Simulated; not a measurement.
The reference is AlN in the zinc blende structure (space group F-43m, No. 216; a = 4.3695 Å).

The other end (x = 1) is GaN in the zinc blende structure (space group F-43m, No. 216): 11.38 Å³/atom, gap 2.17 eV; this end may not be an ambient phase.

The values are results of r2SCAN (PAW; 500 eV plane waves; no SOC), earlier PAW set, not measurements.

Before the change:

| Quantity | Result |
|---|---|
| Electron mass | 0.51 mₑ along k, 0.33 mₑ across (at X) |
| Band gap | 3.93 eV |

Now apply this change: a fraction x = 0.667 of the Al sites is given to Ga, ordered in a cell of 6 atoms (starting symmetry P3m1) and fully relaxed.

Tabulated Pauling electronegativity and covalent radius: Al 1.61, 1.21 Å; Ga 1.81, 1.22 Å.

Starting cell:

```yaml
crystal:
  lattice:
    - [-2.22805, 0.00000, -2.22805]
    - [2.22805, -2.22805, 0.00000]
    - [-4.45609, -4.45609, 4.45609]
  atoms:
    - { symbol: N, position: [0.00000, 0.00000, 0.75000] }
    - { symbol: N, position: [0.33333, 0.66667, 0.41667] }
    - { symbol: N, position: [0.66667, 0.33333, 0.08333] }
    - { symbol: Ga, position: [0.00000, 0.00000, 0.00000] }
    - { symbol: Al, position: [0.33333, 0.66667, 0.66667] }
    - { symbol: Ga, position: [0.66667, 0.33333, 0.33333] }
```

Q: Estimate the effect on the electron mass.

A: The electron mass changes from 0.51 mₑ along k, 0.33 mₑ across (at X) to 0.22 mₑ along c, 0.21 mₑ across (at Γ).

Q: What happens to the mean first-shell distances?

A: The mean first-shell distances amounts to Al–N 1.906 Å (end compound 1.892 Å), Ga–N 1.942 Å (end compound 1.948 Å).

Q: Estimate the effect on the valence-band top at Γ.

A: The valence-band top at Γ (three highest levels, from the VBM) amounts to 0.00, 0.00, -0.15 eV.

Q: What happens to the band gap?

A: The band gap shrinks by 1.127 eV (3.93 eV → 2.81 eV).

Each cell is one ordered arrangement of few atoms, which overstates ordering effects compared with a random alloy. Effective masses come from finite differences of ±0.01 Å⁻¹. Along k means along the line from Γ to the band edge. Stability against distortions was not tested. This is not the structure that AlN has at room temperature and ambient pressure. This is not the structure that GaN has at room temperature and ambient pressure.
